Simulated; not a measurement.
## Response to strain in Ta

The parent structure is Ta in the bcc (W type) structure (space group Im-3m, No. 229; a = 3.2823 Å; relaxed with 0.1 eV smearing). Axes: x, y, z lie along the cube axes.

Strains are applied to the cell and any free atomic positions relax; under biaxial strain the out-of-plane vector relaxes too.

Calculations: PBEsol/PAW, no spin-orbit coupling.

Candidates:
(a) biaxial strain −1.00 %, plane normal [001], relaxed out of plane
(b) biaxial strain −0.50 %, plane normal [001], relaxed out of plane
(c) biaxial strain −1.50 %, plane normal [001], relaxed out of plane
(d) biaxial strain +1.00 %, plane normal [001], relaxed out of plane

Notes on the quantities. in-plane stress: mean in-plane stress (compression positive).

**Question.** Order them by in-plane stress, lowest first.

**Answer.** (d) biaxial strain +1.00 %, plane normal [001], relaxed out of plane (-2.4 GPa), (b) biaxial strain −0.50 %, plane normal [001], relaxed out of plane (+1.3 GPa), (a) biaxial strain −1.00 %, plane normal [001], relaxed out of plane (+2.6 GPa), (c) biaxial strain −1.50 %, plane normal [001], relaxed out of plane (+4.0 GPa)

Whether these cells are dynamically stable was not tested. All final runs are without spin polarisation.
